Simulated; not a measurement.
Consider GaP in the zinc blende structure (space group F-43m, No. 216; a = 5.4385 Å).

Structures relaxed with the program, PBEsol, PAW, cutoff 420 eV, no spin-orbit coupling.

Base:

Simulated powder pattern, Mo Kα, λ = 0.71073 Å (kinematic, ideal powder, no thermal factors, no anomalous dispersion; the 10 strongest lines at most, above 2 %, up to 2θ = 40°):

```
2θ (°)  I/Imax (%)    hkl
------  ----------  -----
13.00          100  (111)
15.02           15  (200)
21.30           68  (220)
25.03           50  (311)
26.17          4.5  (222)
30.30           12  (400)
33.10           20  (331)
33.98          5.4  (420)
37.34           23  (422)
39.70           14  (511)
```

After one change:

Simulated powder pattern, Mo Kα, λ = 0.71073 Å (kinematic, ideal powder, no thermal factors, no anomalous dispersion; the 10 strongest lines at most, above 2 %, up to 2θ = 40°):

```json
[
 {"2θ (°)": "12.79", "I/Imax (%)": "100"},
 {"2θ (°)": "14.74", "I/Imax (%)": "10"},
 {"2θ (°)": "20.90", "I/Imax (%)": "22"},
 {"2θ (°)": "20.98", "I/Imax (%)": "44"},
 {"2θ (°)": "24.58", "I/Imax (%)": "33"},
 {"2θ (°)": "24.72", "I/Imax (%)": "16"},
 {"2θ (°)": "29.73", "I/Imax (%)": "7.6"},
 {"2θ (°)": "32.59", "I/Imax (%)": "14"},
 {"2θ (°)": "36.67", "I/Imax (%)": "15"},
 {"2θ (°)": "36.82", "I/Imax (%)": "7.5"}
]
```

### Question
Which change produced these results? In each option As replaces the fraction x of the Ga atoms, not of the P atoms; these are hypothetical ordered cells, and the atom count and space group are those of the cell.
(A) x(As) = 0.5, 4 atoms, P-4m2
(B) x(As) = 0.333, 6 atoms, P3m1
(C) x(As) = 0.25, 8 atoms, I-42m
(D) x(As) = 0.5, 4 atoms, R3m

### Answer
C, x(As) = 0.25, 8 atoms, I-42m. Its volume per atom is 21.10 Å³ against 20.11 Å³, and its space group is I-42m (No. 121).

Each cell is one ordered arrangement of few atoms, which overstates ordering effects compared with a random alloy. Whether these cells are dynamically stable was not tested. All final runs are without spin polarisation. Under x(As) = 0.5, 4 atoms, R3m, x(As) = 0.5, 4 atoms, P-4m2 and x(As) = 0.333, 6 atoms, P3m1 the cell changed shape so far that it is another structure.
